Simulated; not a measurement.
Given:

```yaml
crystal:
  lattice:
    - [4.00346, 0.00000, 0.00000]
    - [0.00000, 6.58077, 0.00000]
    - [0.00000, 0.00000, 23.08990]
  atoms:
    - { symbol: Al, position: [0.50000, 0.05336, 0.35047] }
    - { symbol: As, position: [0.50000, 0.38745, 0.31363] }
    - { symbol: Al, position: [0.00000, 0.47477, 0.37056] }
    - { symbol: As, position: [0.00000, 0.85946, 0.37463] }
    - { symbol: Al, position: [0.00000, 0.98652, 0.47648] }
    - { symbol: As, position: [0.00000, 0.36284, 0.47328] }
    - { symbol: Al, position: [0.50000, 0.48652, 0.52352] }
    - { symbol: As, position: [0.50000, 0.86284, 0.52672] }
    - { symbol: Al, position: [0.50000, 0.97477, 0.62944] }
    - { symbol: As, position: [0.50000, 0.35946, 0.62537] }
    - { symbol: Al, position: [0.00000, 0.55336, 0.64953] }
    - { symbol: As, position: [0.00000, 0.88745, 0.68637] }
```

No spin polarisation.

Calculations: Kohn–Sham DFT with the PBEsol functional, run with PAW and 420 eV plane waves, no SOC. k-mesh 8×5×1 (Γ-centred); smearing 0.05 eV (Fermi–Dirac). The cell is a slab with vacuum along z.

### Question
Predict the band gap and gap character.

### Answer
* **Band gap**: 1.49 eV
* **Gap character**: indirect, Γ → X–U (67 % along)

Whether these cells are dynamically stable was not tested. The cell was made from AlAs in the wurtzite structure (space group P6_3mc, No. 186; a model cell, its experimental status unchecked) by this change: a free-standing slab of 3 layers (12 atoms, 4 a layer) is cut normal to the bulk crystal's Cartesian y axis (a non-polar surface; this direction is z in the slab cell, and the bulk's c axis becomes y), with 15 Å of vacuum and the in-plane cell held at bulk. This is not the structure that AlAs has at room temperature and ambient pressure.
